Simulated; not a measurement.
## InP: response to strain

Start from InP in the zinc blende structure (space group F-43m, No. 216; a = 5.959 Å). Axes: x, y, z lie along the cube axes.

Strains are applied to the cell and any free atomic positions relax; under biaxial strain the out-of-plane vector relaxes too.

All numbers come from plane-wave PAW DFT at the PBE level (unnamed code 420 eV), without spin-orbit coupling.

| variant | volume per atom | electron mass | band gap |
|---|---|---|---|
| base | 26.46 Å³ | 0.037 mₑ (at Γ) | 0.44 eV |
| biaxial strain −4.66 %, plane normal [001], relaxed out of plane | 25.20 Å³ | 0.067 mₑ out of plane, 0.043 mₑ in plane (at Γ) | [?] |
| biaxial strain −4.16 %, plane normal [111], relaxed out of plane | 24.90 Å³ | 0.052 mₑ (at Γ) | 0.47 eV |
| isotropic strain −2.14 % | 24.79 Å³ | 0.062 mₑ (at Γ) | 0.80 eV |
| isotropic strain −1.36 % | 25.39 Å³ | 0.053 mₑ (at Γ) | 0.67 eV |
| isotropic strain −1.21 % | 25.51 Å³ | 0.051 mₑ (at Γ) | [?] |
| uniaxial strain ε_yy = +1.74 % | 26.92 Å³ | 0.033 mₑ along y, 0.028 mₑ across (at Γ) | 0.32 eV |
| uniaxial strain ε_yy = +3.36 % | 27.34 Å³ | – | 0.21 eV |
| uniaxial strain ε_zz = −1.40 % | 26.08 Å³ | 0.040 mₑ along z, 0.044 mₑ across (at Γ) | 0.48 eV |
| tensor shear ε_xy = +1.22 % | 26.45 Å³ | – | 0.36 eV |

Problem. What belongs in the blanks?

Solution. 
- biaxial strain −4.66 %, plane normal [001], relaxed out of plane, band gap: 0.49 eV
- isotropic strain −1.21 %, band gap: 0.64 eV

Effective masses come from finite differences of ±0.01 Å⁻¹. No phonon test of stability was made. A zero or small gap of InP under uniaxial strain ε_yy = +3.36 % can be the functional's error rather than a property of the material.
